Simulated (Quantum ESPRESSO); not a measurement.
Output of a Quantum ESPRESSO run (abridged):

```
     G-vector sticks info
     --------------------
     sticks:   dense  smooth     PW     G-vecs:    dense   smooth      PW
     Sum        3099    1543    433               211193    74597   11001

     bravais-lattice index     =            0
     lattice parameter (alat)  =       9.4396  a.u.
     unit-cell volume          =    2184.4744 (a.u.)^3
     number of atoms/cell      =           17
     number of atomic types    =            3
     number of electrons       =       134.00
     number of Kohn-Sham states=           80
     kinetic-energy cutoff     =      40.0000  Ry
     charge density cutoff     =     320.0000  Ry
     scf convergence threshold =      1.0E-11
     mixing beta               =       0.3000
     number of iterations used =            8  plain     mixing
     Exchange-correlation= SLA  PW   PSX  PSC
                           (   1   4  10   8   0   0   0)

     crystal axes: (cart. coord. in units of alat)
               a(1) = (   1.000000   0.000000   0.000000 )
               a(2) = (   0.002235   1.364981   0.000000 )
               a(3) = (   0.053564   0.026886   1.902678 )

     reciprocal axes: (cart. coord. in units 2 pi/alat)
               b(1) = (  1.000000 -0.001637 -0.028129 )
               b(2) = (  0.000000  0.732611 -0.010352 )
               b(3) = (  0.000000  0.000000  0.525575 )

     ./mg_pbesol_v1.4.uspp.F.UPF
     Pseudo is Ultrasoft, Zval = 10.0
     Using radial grid of  821 points,  7 beta functions with:
     Q(r) pseudized with  8 coefficients,  rinner =    1.200   1.200   1.200
                                                       1.200   1.200

     ./nb_pbesol_v1.uspp.F.UPF
     Pseudo is Ultrasoft + core correction, Zval = 13.0
     Using radial grid of  887 points,  6 beta functions with:
     Q(r) pseudized with  6 coefficients,  rinner =    1.000   1.000   1.000
                                                       1.000   1.000

   [... lines left out ...]
        k(    4) = (   0.0000000   0.2442037  -0.2662383), wk =   0.1333333
        k(    5) = (   0.2000000  -0.0003274  -0.0056258), wk =   0.1333333
        k(    6) = (   0.2000000  -0.0003274  -0.2684133), wk =   0.1333333
        k(    7) = (   0.2000000   0.2438763  -0.0090766), wk =   0.1333333
        k(    8) = (   0.2000000   0.2438763  -0.2718641), wk =   0.1333333
        k(    9) = (   0.2000000  -0.2445311  -0.0021750), wk =   0.1333333
        k(   10) = (   0.2000000  -0.2445311  -0.2649625), wk =   0.1333333
        k(   11) = (   0.4000000  -0.0006548  -0.0112515), wk =   0.1333333
        k(   12) = (   0.4000000  -0.0006548  -0.2740390), wk =   0.1333333
        k(   13) = (   0.4000000   0.2435489  -0.0147023), wk =   0.1333333
        k(   14) = (   0.4000000   0.2435489  -0.2774898), wk =   0.1333333
        k(   15) = (   0.4000000  -0.2448585  -0.0078007), wk =   0.1333333
        k(   16) = (   0.4000000  -0.2448585  -0.2705882), wk =   0.1333333

     Dense  grid:   211193 G-vectors     FFT dimensions: (  54,  75, 108)

     Smooth grid:    74597 G-vectors     FFT dimensions: (  40,  54,  75)

     Initial potential from superposition of free atoms

     starting charge     133.6894, renormalised to     134.0000
     Self-consistent Calculation

     iteration #  1     ecut=    40.00 Ry     beta= 0.30
     Davidson diagonalization with overlap
     ethr =  1.00E-02,  avg # of iterations =  2.8

     total energy              =    -885.39802421 Ry
     estimated scf accuracy    <       2.75247141 Ry

     iteration #  2     ecut=    40.00 Ry     beta= 0.30
     Davidson diagonalization with overlap
     ethr =  2.05E-03,  avg # of iterations =  3.6

     total energy              =    -885.77213912 Ry
     estimated scf accuracy    <       1.70590470 Ry

     iteration #  3     ecut=    40.00 Ry     beta= 0.30
     Davidson diagonalization with overlap
     ethr =  1.27E-03,  avg # of iterations =  2.0

     total energy              =    -886.02868383 Ry
     estimated scf accuracy    <       0.21888009 Ry

   [... 19 blocks of this kind left out ...]

     iteration # 23     ecut=    40.00 Ry     beta= 0.30
     Davidson diagonalization with overlap
     ethr =  1.33E-13,  avg # of iterations =  2.2

     total energy              =    -886.04778806 Ry
     estimated scf accuracy    <          1.3E-11 Ry

     iteration # 24     ecut=    40.00 Ry     beta= 0.30
     Davidson diagonalization with overlap
     ethr =  1.00E-13,  avg # of iterations =  1.0
     End of self-consistent calculation

          k = 0.0000 0.0000 0.0000 (  9333 PWs)   bands (ev):

   -66.7507 -46.4477 -46.2701 -46.2053 -46.1499 -33.7307 -33.7024 -33.6935
   -22.6487 -22.5605 -22.5251 -22.4478 -22.4341 -22.3892 -22.3744 -22.3505
   -22.2725 -22.2132 -22.2083 -22.0755  -7.0078  -5.7747  -5.2637  -4.9466
    -4.4122  -3.5371  -3.4503  -3.0338  -2.0274  -1.9033  -1.5709  -1.5223
     2.0155   2.4205   2.6972   2.7255   3.1063   3.2126   3.2313   3.3051
     3.9122   4.0695   4.1305   4.8886   4.9721   5.0139   5.1578   5.4817
     5.6751   5.8042   5.8208   6.0961   6.3977   6.4124   6.6580   6.7320
     6.8822   7.0813   7.3657   7.6088   7.7656   7.9263   8.1186   8.5172
     8.5686   8.7900  10.3532  10.5155  10.7443  10.8454  11.3087  11.3693
    11.4649  11.4890  11.5999  11.8243  11.8560  11.9204  12.1468  12.1695

          k = 0.0000 0.0000-0.2628 (  9336 PWs)   bands (ev):

   -66.7507 -46.4477 -46.2701 -46.2053 -46.1499 -33.7307 -33.7024 -33.6935
   -22.6487 -22.5605 -22.5251 -22.4478 -22.4341 -22.3892 -22.3744 -22.3505
   -22.2725 -22.2132 -22.2083 -22.0755  -7.0028  -5.7617  -5.3265  -4.9447
    -4.3576  -3.5377  -3.4479  -3.0342  -2.0296  -1.9015  -1.5714  -1.5227
     1.9598   2.4280   2.6691   2.7140   2.9264   3.1427   3.2208   3.2628
     4.0293   4.0584   4.5952   5.0155   5.0461   5.1936   5.2415   5.4739
     5.6646   5.7156   5.9038   6.0002   6.2180   6.2756   6.6011   6.6828
     6.7521   6.9529   7.1710   7.6753   7.8073   7.9243   8.0803   8.3517
     8.4817   9.1626  10.3986  10.5540  10.6621  10.8896  11.2794  11.3812
    11.4770  11.5609  11.5961  11.7038  11.7579  11.8523  12.1521  12.4415

   [... 14 blocks of this kind left out ...]

     the Fermi energy is     9.4379 ev

!    total energy              =    -886.04778806 Ry
     estimated scf accuracy    <          5.2E-12 Ry
     smearing contrib. (-TS)   =       0.00422356 Ry
     internal energy E=F+TS    =    -886.05201162 Ry

     The total energy is F=E-TS. E is the sum of the following terms:
     one-electron contribution =    -366.03082002 Ry
     hartree contribution      =     233.89905704 Ry
   [... lines left out ...]
     atom    5 type  2   force =     0.00085293    0.00325541    0.00014157
     atom    6 type  3   force =    -0.00153667    0.00003423    0.01330782
     atom    7 type  3   force =    -0.00072433   -0.00107384    0.00284782
     atom    8 type  3   force =    -0.00094894    0.00041627    0.00641301
     atom    9 type  3   force =    -0.00011683   -0.00029683   -0.00645513
     atom   10 type  3   force =    -0.00256292   -0.00076423   -0.01420375
     atom   11 type  3   force =     0.00013154    0.00055233   -0.00186374
     atom   12 type  3   force =    -0.00264354   -0.00048720    0.00823270
     atom   13 type  3   force =     0.00074769    0.00023180   -0.01076013
     atom   14 type  3   force =     0.00390304   -0.00146626   -0.01443418
     atom   15 type  3   force =    -0.00255924    0.00069826    0.01254609
     atom   16 type  3   force =     0.00198081   -0.00035386    0.00774159
     atom   17 type  3   force =     0.00093129   -0.00026263   -0.01029555

     Total force =     0.037864     Total SCF correction =     0.000006

          total   stress  (Ry/bohr**3)                   (kbar)     P=      -48.00
  -0.00028655  -0.00000211  -0.00000053          -42.15       -0.31       -0.08
  -0.00000211  -0.00036597  -0.00000453           -0.31      -53.84       -0.67
  -0.00000053  -0.00000453  -0.00032634           -0.08       -0.67      -48.01

   JOB DONE.
```

### Question
Reconstruct the input of this run.

### Answer
Other spellings and defaults could give the same log, and not every line can be read from it. The input that was run (DFT, PBEsol, plane waves, GBRV 1.5 ultrasoft (PBESOL) pseudopotentials):

```fortran
&CONTROL
   calculation = 'scf',
   prefix = 'scf',
   outdir = './out',
   pseudo_dir = './',
   tprnfor = .true.,
   tstress = .true.,
/
&SYSTEM
   ibrav = 0,
   nat = 17,
   ntyp = 3,
   ecutwfc = 40,
   ecutrho = 320,
   occupations = 'smearing',
   smearing = 'marzari-vanderbilt',
   degauss = 0.019992,
/
&ELECTRONS
   conv_thr = 1.0e-11,
   mixing_beta = 0.3,
/
ATOMIC_SPECIES
Mg    24.3050  mg_pbesol_v1.4.uspp.F.UPF
Nb    92.9064  nb_pbesol_v1.uspp.F.UPF
S     32.0600  s_pbesol_v1.4.uspp.F.UPF
ATOMIC_POSITIONS {crystal}
Mg    0.23813000    0.89353000    0.97323000
Nb    0.73187000    0.84992000    0.64405000
Nb    0.73085000    0.39660000    0.65875000
Nb    0.25261000    0.14950000    0.35283000
Nb    0.25259000    0.60295000    0.34399000
S     0.49180000    0.37469000    0.18012000
S     0.74470000    0.13922000    0.46141000
S     0.74599000    0.61033000    0.44561000
S     0.23864000    0.38302000    0.55326000
S     0.96526000    0.63113000    0.81854000
S     0.23987000    0.86539000    0.53353000
S     0.49998000    0.88227000    0.20307000
S     0.48531000    0.11297000    0.79357000
S     0.47535000    0.63031000    0.81778000
S     0.09085000    0.37372000    0.15459000
S     0.00594000    0.88216000    0.20828000
S     0.96026000    0.11118000    0.79489000
K_POINTS {automatic}
5 3 2  0 0 0
CELL_PARAMETERS {angstrom}
   4.99520000     0.00000000     0.00000000
   0.01116200     6.81835100     0.00000000
   0.26756300     0.13430300     9.50425600
```

The starting cell comes from a database of computed structures (which also holds hypothetical and non-ambient phases and stackings), without a prior relaxation at this level. Spin polarisation is off. With a pressure of about -5 GPa the cell is away from its equilibrium volume at this level.
